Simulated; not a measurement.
The parent structure is Al in the fcc (Cu type) structure (space group Fm-3m, No. 225; a = 4.041 Å; relaxed with 0.1 eV smearing). Axes: x, y, z lie along the cube axes.

Computed with DFT with PBE, PAW potentials and a 420 eV plane-wave cutoff, no spin-orbit coupling.

It is then changed as follows: a pure shear with ε_xy = ε_yx = 0.0114, atoms relaxed at fixed cell.

Q: Predict the stress tensor and what it implies for the stiffness.

A: Stress of the strained cell less that of the base (GPa, compression positive):
```
    0.0    -0.7     0.0
   -0.7     0.0     0.0
    0.0     0.0     0.1
```

Then −Δσ/γ with γ = 2ε = 0.0228 gives relaxed-ion elastic constants: C66 ≈ 30 GPa.

Whether these cells are dynamically stable was not tested.
